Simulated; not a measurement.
## A computed series for NbN: response to strain and stress

Consider NbN in the rock salt structure (space group Fm-3m, No. 225; a = 4.4221 Å; relaxed with 0.1 eV smearing). Axes: x, y, z lie along the cube axes.

Atoms relax in every strained cell; under biaxial strain the out-of-plane vector relaxes, under stress the whole cell.

All numbers come from PBE, no spin-orbit coupling.

| variant | space group | pressure | shortest interatomic distance |
|---|---|---|---|
| base | Fm-3m (No. 225) | 0.0 GPa | 2.211 Å |
| isotropic strain −3.01 % | Fm-3m (No. 225) | 34.4 GPa | 2.144 Å |
| isotropic strain −2.43 % | Fm-3m (No. 225) | 26.6 GPa | 2.157 Å |
| isotropic strain −1.90 % | Fm-3m (No. 225) | 20.0 GPa | 2.169 Å |
| uniaxial strain ε_xx = −2.21 % | I4/mmm (No. 139) | 7.6 GPa | … |
| uniaxial strain ε_xx = −0.49 % | … | … | 2.200 Å |
| uniaxial strain ε_yy = +1.13 % | I4/mmm (No. 139) | -3.3 GPa | 2.211 Å |
| uniaxial strain ε_zz = −0.47 % | I4/mmm (No. 139) | 1.5 GPa | 2.201 Å |
| uniaxial strain ε_zz = +3.30 % | I4/mmm (No. 139) | -8.6 GPa | 2.211 Å |
| 2 GPa uniaxial tension along x | … | – | 2.210 Å |

Q: Complete the table.

A: 
- uniaxial strain ε_xx = −2.21 %, shortest interatomic distance: 2.162 Å
- uniaxial strain ε_xx = −0.49 %, space group: I4/mmm (No. 139)
- uniaxial strain ε_xx = −0.49 %, pressure: 1.5 GPa
- 2 GPa uniaxial tension along x, space group: I4/mmm (No. 139)

Relaxations keep the symmetry that start and load share; stability was not tested.
